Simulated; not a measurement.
CdIn2O4 (Fd-3m, No. 227, 14 atoms in the cell; start mp-19803) was calculated with PBEsol (PAW).

Numerical settings: plane-wave cutoff 500 eV, 8×8×8 k mesh, gaussian smearing 0.02 eV, scalar-relativistic PAW data made under PBE.

Cell (relaxed at this level):

```yaml
crystal:
  lattice:
    - [0.00000, 4.59537, 4.59537]
    - [4.59537, 0.00000, 4.59537]
    - [4.59537, 4.59537, 0.00000]
  atoms:
    - { symbol: Cd, position: [0.25000, 0.25000, 0.25000] }
    - { symbol: Cd, position: [0.00000, 0.00000, 0.00000] }
    - { symbol: In, position: [0.12500, 0.62500, 0.62500] }
    - { symbol: In, position: [0.62500, 0.62500, 0.12500] }
    - { symbol: In, position: [0.62500, 0.12500, 0.62500] }
    - { symbol: In, position: [0.62500, 0.62500, 0.62500] }
    - { symbol: O, position: [0.86226, 0.86226, 0.86226] }
    - { symbol: O, position: [0.83677, 0.38774, 0.38774] }
    - { symbol: O, position: [0.86226, 0.86226, 0.41323] }
    - { symbol: O, position: [0.38774, 0.83677, 0.38774] }
    - { symbol: O, position: [0.41323, 0.86226, 0.86226] }
    - { symbol: O, position: [0.38774, 0.38774, 0.38774] }
    - { symbol: O, position: [0.86226, 0.41323, 0.86226] }
    - { symbol: O, position: [0.38774, 0.38774, 0.83677] }
```

### Question
Estimate the band gap that the calculation returns.

### Answer

- band gap: 0.98 eV (on the SCF k mesh)

Note: the relaxation could not lower the start's symmetry, so the cell can be a saddle point above a distorted one.

Spin–orbit coupling is not included.

The computed numbers hold no vibrational or temperature effects.

A start named mp-… is a Materials Project structure, which need not be a measured phase.
